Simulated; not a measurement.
## Cubic perovskite PbTiO3 (cubic high-temperature phase)

Method: PBE (PAW).

Settings: plane-wave cutoff 520 eV, 6×6×6 k mesh, no spin polarisation, scalar-relativistic PAW data made under PBE.

Cell: relaxed at this level.

```
Quantity                                          Value
---------------------------------------------  --------
elastic constant C11                            282 GPa
elastic constant C12                            119 GPa
elastic constant C44                           97.6 GPa
Voigt–Reuss–Hill bulk modulus                   173 GPa
Voigt–Reuss–Hill shear modulus (Hill average)  90.9 GPa
Young modulus                                   232 GPa
Poisson ratio                                     0.276
```

Note: the relaxation could not lower the start's symmetry, so the cell can be a saddle point above a distorted one.

Elastic constants are with the ions relaxed.

Spin–orbit coupling is not included; it can shift volumes and moduli of such heavy elements.

Computed values are for the static lattice.
